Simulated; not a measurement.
A structure of HfN(111), Hf-ended-slab (7 atoms) off equilibrium:

```xyz
7
Lattice="3.1960 0.0000 0.0000 -1.5980 2.7678 0.0000 0.0000 0.0000 25.8290" Properties=species:S:1:pos:R:3 pbc="T T T"
Hf     0.0000     1.8452     9.0001
N      1.5980     0.9226    10.3049
Hf     0.0000     0.0000    11.6097
N      0.0000     1.8452    12.9145
Hf     1.5980     0.9226    14.2193
N      0.0000     0.0000    15.5241
Hf     0.0000     1.8452    16.8289
```

Computed with PBE+D3(BJ) (plane waves to 420 eV, PAW). Spin–orbit coupling is left out. Its k-point mesh 18×18×1, Fermi–Dirac width 0.05 eV.

Q: What forces act on the atoms (eV/Å, in the order given)?

A: 
```tsv
atom	Fx	Fy	Fz
Hf1	0.000	0.000	0.481
N2	0.000	0.000	0.253
Hf3	0.000	0.000	-1.315
N4	0.000	0.000	0.000
Hf5	0.000	0.000	1.315
N6	0.000	0.000	-0.253
Hf7	0.000	0.000	-0.481
```
